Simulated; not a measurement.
**EuO, pressure series**

The parent structure is EuO in the rock salt structure (space group Fm-3m, No. 225; a = 5.0469 Å; ferromagnetic).

Cell and atoms are relaxed at each pressure.

Method: r2SCAN/PAW, without spin-orbit coupling.

```tsv
P (GPa)	V (Å³/atom)
-2.01	16.396
-1.01	16.229
0.30	16.023
0.70	15.963
1.49	15.848
2.99	15.641
4.99	15.389
7.50	15.102
10.00	14.841
```

Problem. Fit a third-order Birch–Murnaghan equation of state.

Solution. Least squares on P(V) = (3B₀/2)[(V₀/V)^(7/3) − (V₀/V)^(5/3)]·[1 + (3/4)(B₀′ − 4)((V₀/V)^(2/3) − 1)] gives V₀ = 16.07 Å³/atom, B₀ = 104 GPa and B₀′ = 4.7.

Only ferromagnetic order was run, which is also the order of real EuO at low temperature. The state of the 4f shell was not checked for lower solutions. Load acts through the strain it causes; cell and atoms are relaxed under it. Stability against distortions was not tested. No other phases were tried under pressure. No Hubbard U is applied, and the parent comes out as a metal at this level, whereas real EuO is a semiconductor; the fitted values belong to this metallic state.
